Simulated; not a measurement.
Step 6 of a relaxation of a melt-quenched model of amorphous zirconia (Zr20O40). It is a model cell: composition and starting density were chosen by hand, and all elements were melted together.

```xyz
60
Lattice="9.5250 -0.0020 -0.2430 -0.0020 8.9734 0.2736 -0.2430 0.2736 9.0436" Properties=species:S:1:pos:R:3 pbc="T T T"
Zr     5.1039     8.7155     1.2571
Zr     7.5343     2.0438     1.6431
Zr     7.7468     8.9138     8.3048
Zr     9.2115     5.7370     0.6416
Zr     6.0917     5.0113     0.9613
Zr     1.3345     5.6353     6.7171
Zr     9.1877     3.0906     8.0003
Zr     4.8203     5.9167     5.4672
Zr     5.9734     2.8435     6.8726
Zr     3.8103     8.7790     7.3017
Zr     2.7898     2.6561     5.6312
Zr     3.0116     5.8582     2.2250
Zr     1.1916     2.8212     2.6573
Zr     1.4440     0.2786     0.7228
Zr     7.6104     7.8823     3.3666
Zr     8.7098     1.3322     4.8690
Zr     7.7994     4.7194     4.2164
Zr     4.5436     2.0671     3.0525
Zr     3.1690     3.8783     8.5948
Zr     1.9563     8.4787     4.3562
O      2.5911     1.2222     2.4759
O      8.1234     5.9942     2.5111
O      8.4595     3.6893     0.7318
O      3.8473     2.1807     7.3861
O      1.2246     4.8545     2.0906
O      5.0479     2.4054     5.0666
O      5.3377     4.2085     8.3369
O      4.7124     7.0782     6.9558
O      3.3582     4.6375     6.3248
O     -0.0482     1.2223     1.8306
O      1.1647     1.5943     4.6169
O      4.0073     4.1007     1.4523
O      1.9428     7.5197     6.1822
O      3.3980     6.3863     4.0866
O      6.4118     3.7317     2.6411
O      9.3137     5.2202     7.8048
O      2.9337     3.4552     3.7495
O      5.5719     9.2021     8.2007
O      0.1296     1.0639     8.0185
O      1.3302     3.4116     6.9120
O      4.8971     6.5902     1.4987
O      1.9609     7.6623     2.3725
O      7.3096     2.0401     8.4188
O      2.3387     5.6713     8.6066
O      8.0554     2.7960     6.1223
O      9.4135     8.3537     4.1239
O      5.4439     1.7958     1.1951
O      3.3150     0.5972     5.2408
O      8.8680     3.0760     3.4172
O      7.7970     8.9002     6.3690
O      0.1014     7.6673     0.4923
O     -0.0899     5.3981     5.2968
O      1.7000     2.5470     0.4686
O      4.8297     0.0230     2.9282
O      6.4884     6.6091     4.3858
O      7.1896     8.6783     1.4940
O      6.3128     4.5340     5.7697
O      7.2784     1.0151     3.4892
O      3.2713     8.6715     0.1359
O      7.3237     6.2606    -0.0276
```

All values below come from PBE, scalar-relativistic without spin-orbit coupling (plane waves to 420 eV, PAW). Sampling: the zone centre alone; Fermi-Dirac width 0.02 eV; no spin polarisation.

Q: Give the forces on the atoms.

A: 
```json
[
 {"atom": "Zr1", "Fx": "-0.04", "Fy": "-0.15", "Fz": "-0.01"},
 {"atom": "Zr2", "Fx": "-0.04", "Fy": "0.06", "Fz": "0.28"},
 {"atom": "Zr3", "Fx": "-0.15", "Fy": "-0.41", "Fz": "0.12"},
 {"atom": "Zr4", "Fx": "0.08", "Fy": "-0.06", "Fz": "0.02"},
 {"atom": "Zr5", "Fx": "-0.07", "Fy": "-0.03", "Fz": "0.08"},
 {"atom": "Zr6", "Fx": "0.05", "Fy": "-0.03", "Fz": "-0.14"},
 {"atom": "Zr7", "Fx": "0.17", "Fy": "0.05", "Fz": "-0.09"},
 {"atom": "Zr8", "Fx": "0.18", "Fy": "-0.06", "Fz": "0.08"},
 {"atom": "Zr9", "Fx": "-0.64", "Fy": "0.11", "Fz": "-0.03"},
 {"atom": "Zr10", "Fx": "-0.25", "Fy": "-0.10", "Fz": "-0.15"},
 {"atom": "Zr11", "Fx": "0.09", "Fy": "-0.16", "Fz": "-0.01"},
 {"atom": "Zr12", "Fx": "-0.01", "Fy": "-0.21", "Fz": "-0.04"},
 {"atom": "Zr13", "Fx": "-0.10", "Fy": "0.22", "Fz": "-0.19"},
 {"atom": "Zr14", "Fx": "0.10", "Fy": "-0.31", "Fz": "-0.03"},
 {"atom": "Zr15", "Fx": "0.06", "Fy": "-0.03", "Fz": "-0.01"},
 {"atom": "Zr16", "Fx": "-0.01", "Fy": "-0.27", "Fz": "0.13"},
 {"atom": "Zr17", "Fx": "0.01", "Fy": "-0.06", "Fz": "0.40"},
 {"atom": "Zr18", "Fx": "0.24", "Fy": "0.15", "Fz": "0.31"},
 {"atom": "Zr19", "Fx": "-0.03", "Fy": "-0.12", "Fz": "0.00"},
 {"atom": "Zr20", "Fx": "0.10", "Fy": "-0.12", "Fz": "-0.34"},
 {"atom": "O21", "Fx": "-0.02", "Fy": "-0.22", "Fz": "-0.15"},
 {"atom": "O22", "Fx": "-0.09", "Fy": "0.00", "Fz": "-0.15"},
 {"atom": "O23", "Fx": "-0.16", "Fy": "0.06", "Fz": "-0.11"},
 {"atom": "O24", "Fx": "-0.01", "Fy": "0.05", "Fz": "-0.05"},
 {"atom": "O25", "Fx": "-0.01", "Fy": "0.00", "Fz": "0.00"},
 {"atom": "O26", "Fx": "-0.03", "Fy": "-0.05", "Fz": "-0.37"},
 {"atom": "O27", "Fx": "-0.03", "Fy": "-0.01", "Fz": "0.06"},
 {"atom": "O28", "Fx": "0.02", "Fy": "0.11", "Fz": "-0.01"},
 {"atom": "O29", "Fx": "-0.08", "Fy": "0.18", "Fz": "-0.01"},
 {"atom": "O30", "Fx": "-0.01", "Fy": "0.14", "Fz": "0.02"},
 {"atom": "O31", "Fx": "0.00", "Fy": "0.02", "Fz": "0.33"},
 {"atom": "O32", "Fx": "0.08", "Fy": "0.11", "Fz": "0.03"},
 {"atom": "O33", "Fx": "0.06", "Fy": "-0.03", "Fz": "0.32"},
 {"atom": "O34", "Fx": "-0.04", "Fy": "0.07", "Fz": "-0.01"},
 {"atom": "O35", "Fx": "0.02", "Fy": "-0.09", "Fz": "-0.02"},
 {"atom": "O36", "Fx": "0.03", "Fy": "-0.04", "Fz": "0.04"},
 {"atom": "O37", "Fx": "-0.12", "Fy": "-0.13", "Fz": "-0.07"},
 {"atom": "O38", "Fx": "0.20", "Fy": "-0.06", "Fz": "0.15"},
 {"atom": "O39", "Fx": "-0.03", "Fy": "0.11", "Fz": "0.04"},
 {"atom": "O40", "Fx": "0.05", "Fy": "0.01", "Fz": "0.12"},
 {"atom": "O41", "Fx": "0.03", "Fy": "0.03", "Fz": "-0.01"},
 {"atom": "O42", "Fx": "-0.06", "Fy": "0.03", "Fz": "0.06"},
 {"atom": "O43", "Fx": "0.30", "Fy": "-0.11", "Fz": "0.13"},
 {"atom": "O44", "Fx": "-0.02", "Fy": "0.11", "Fz": "0.11"},
 {"atom": "O45", "Fx": "0.02", "Fy": "0.20", "Fz": "-0.09"},
 {"atom": "O46", "Fx": "-0.03", "Fy": "0.04", "Fz": "0.04"},
 {"atom": "O47", "Fx": "0.08", "Fy": "-0.11", "Fz": "0.11"},
 {"atom": "O48", "Fx": "0.10", "Fy": "0.11", "Fz": "0.04"},
 {"atom": "O49", "Fx": "-0.06", "Fy": "0.09", "Fz": "-0.22"},
 {"atom": "O50", "Fx": "0.02", "Fy": "0.12", "Fz": "-0.08"},
 {"atom": "O51", "Fx": "-0.05", "Fy": "0.03", "Fz": "-0.04"},
 {"atom": "O52", "Fx": "-0.05", "Fy": "0.00", "Fz": "-0.12"},
 {"atom": "O53", "Fx": "0.13", "Fy": "0.35", "Fz": "-0.04"},
 {"atom": "O54", "Fx": "-0.09", "Fy": "0.04", "Fz": "-0.05"},
 {"atom": "O55", "Fx": "0.07", "Fy": "-0.04", "Fz": "-0.07"},
 {"atom": "O56", "Fx": "-0.04", "Fy": "0.02", "Fz": "-0.06"},
 {"atom": "O57", "Fx": "0.10", "Fy": "0.18", "Fz": "-0.10"},
 {"atom": "O58", "Fx": "-0.01", "Fy": "0.02", "Fz": "0.00"},
 {"atom": "O59", "Fx": "-0.02", "Fy": "0.04", "Fz": "-0.05"},
 {"atom": "O60", "Fx": "0.07", "Fy": "0.13", "Fz": "-0.09"}
]
```
(forces in eV/Å)
